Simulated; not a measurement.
Consider a 24-atom cell of (Zr,Ti)SiO4 started in the zircon structure, site fractions Zr 0.500, Ti 0.500, short-range order 0.00 in the first shell of the mixed sites (0 is random, a negative value favours unlike neighbours), space group Pmma at the end, an ordered arrangement that its symmetry holds. Its start:

```
CELL_PARAMETERS angstrom
      0.00000     0.00000    -5.96760
      0.00000     6.56557     0.00000
      6.55566     0.00000     0.00000
ATOMIC_POSITIONS crystal
  Zr 0.99710 0.00000 0.00000
  Ti 0.50251 0.50000 0.50000
  Zr 0.75290 0.50000 0.00000
  Ti 0.24749 0.00000 0.50000
  Si 0.74454 0.00000 0.50000
  Si 0.25661 0.50000 0.00000
  Si 0.49339 0.00000 0.00000
  Si 0.00546 0.50000 0.50000
  O  0.18758 0.31231 0.50000
  O  0.67599 0.81564 0.00000
  O  0.93300 0.00000 0.68094
  O  0.43347 0.50000 0.19145
  O  0.67599 0.18436 0.00000
  O  0.18758 0.68769 0.50000
  O  0.93300 0.00000 0.31906
  O  0.43347 0.50000 0.80855
  O  0.56242 0.18769 0.50000
  O  0.07401 0.68436 0.00000
  O  0.31653 0.00000 0.19145
  O  0.81700 0.50000 0.68094
  O  0.56242 0.81231 0.50000
  O  0.07401 0.31564 0.00000
  O  0.81700 0.50000 0.31906
  O  0.31653 0.00000 0.80855
```

Levels used, each named beside its values: PBE (plane waves to 420 eV, PAW); HSE06 (plane waves to 420 eV, PAW). Geometries and values that name no level are of the first. Spin–orbit coupling is left out; the runs are not spin-polarised; PBE gaps are too small against experiment. Its k-point mesh 4×4×4, Fermi–Dirac width 0.01 eV. HSE06 ran on meshes of its own (3×3×3); its edges and gaps are taken over the mesh and over extra points off it, mostly where PBE has its edges.

Predict the alloy's volume, bond lengths and gap.


- volume per atom: 10.60 Å³
- O–Zr bonds: 2.191 Å on average, from 2.102 to 2.280 (16)
- O–Ti bonds: 2.146 Å on average, from 2.051 to 2.233 (16)
- O–Si bonds: 1.637 Å on average, from 1.627 to 1.646 (16)
- shortest Si–Zr distances (across shared O–O edges, not bonds): 2.986 Å on average, from 2.964 to 3.008 (4)
- coordination: eight O around each Zr and Ti and four around each Si, as in zircon
- PBE gap over the mesh and a search of the zone: 2.47 eV
- HSE06 gap (3×3×3 mesh and extra points off it): 4.05 eV
